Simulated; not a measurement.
Reference: Ag (P6_3/mmc), PBEsol, rigid bands (plane waves, PAW, scalar-relativistic); axes and stresses refer to this cell.

```yaml
crystal:
  lattice:
    - [2.87430, 0.00000, 0.00000]
    - [-1.43715, 2.48921, 0.00000]
    - [0.00000, 0.00000, 9.33051]
  atoms:
    - { symbol: Ag, position: [0.00000, 0.00000, 0.00000] }
    - { symbol: Ag, position: [0.00000, 0.00000, 0.50000] }
    - { symbol: Ag, position: [0.33333, 0.66667, 0.25000] }
    - { symbol: Ag, position: [0.66667, 0.33333, 0.75000] }
```

root-mean-square Fermi velocity: 13.7 ×10⁵ m/s
density of states at the Fermi level per atom: 0.27 states/eV
Drude plasma energy: 9.0 eV

Question: Change: spin-orbit coupling switched on. What happens to root-mean-square Fermi velocity, density of states at the Fermi level per atom, Drude plasma energy?

Answer: root-mean-square Fermi velocity moves little, to 13.7 ×10⁵ m/s; density of states at the Fermi level per atom moves little, to 0.27 states/eV; Drude plasma energy moves little, to 8.9 eV.

Metals at this level; values at 300 K, both spins, means over directions. As a rough test of the mesh, the Fermi surface's area from every second k point differs by up to 4 %. Spin-orbit coupling is left out unless a row names it. 

Ag (P6_3/mmc) is not the form stable at room temperature and pressure; it is a metastable, high-pressure, high- or low-temperature or hypothetical form.
